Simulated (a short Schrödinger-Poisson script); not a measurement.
Structure: symmetric double-gate stack, ZrO2 on p-type Ge(111), at 77 K.

```tsv
layer	material	thickness (nm)	Na (cm⁻³)
1	ZrO2	6	-
2	Ge	5	3e16
3	ZrO2	6	-
```

The device is made up for the run: typed textbook-type constants, with dimensions and the other settings drawn at random. ZrO2: permittivity 25, conduction-band edge (eV) 1.4, gap (eV) 5.7, electron mass (mₑ) 0.3. Ge: permittivity 16, conduction-band edge (eV) 0, gap (eV) 0.664, Nv at 300 K (cm⁻³) 6e18.

Channel valleys (confinement mass, in-plane density-of-states mass, number): L1 1.59, 0.08, 1; L3 0.09, 0.34, 3. At the gates, both at one voltage, the conduction-band edge of layer 1 lies 1.55 eV − eVg above the Fermi level of the channel. Gaps are held at their typed values at every temperature. Mesh 0.03 nm at interfaces.

From a short Schrödinger-Poisson script (our own, NumPy): 1D Poisson equation in equilibrium, electrons quantum, Hartree (BenDaniel-Duke, 12 states a valley, the channel's in-plane mass for all, wave functions ending at the dielectric), parabolic valleys, classical holes, full ionisation, no traps, pinning or gate leakage.

**Question.** List the lowest subbands of each valley and their electrons at Vg = 0.85 V.

**Answer.** 
```csv
valley,subband,energy from the Fermi level (meV),electrons (cm⁻²),share (%)
L1,0,-169.0,5.65e12,30.3
L1,1,-159.4,5.33e12,28.5
L1,2,-106.6,3.56e12,19.1
L3,0,-3.0,2.68e12,14.3
L3,1,477.1,< 1e6,0.0
```

All electrons: 1.87e13 cm⁻². Only the L valleys are kept; under strong confinement the Δ valleys of Ge fill too.
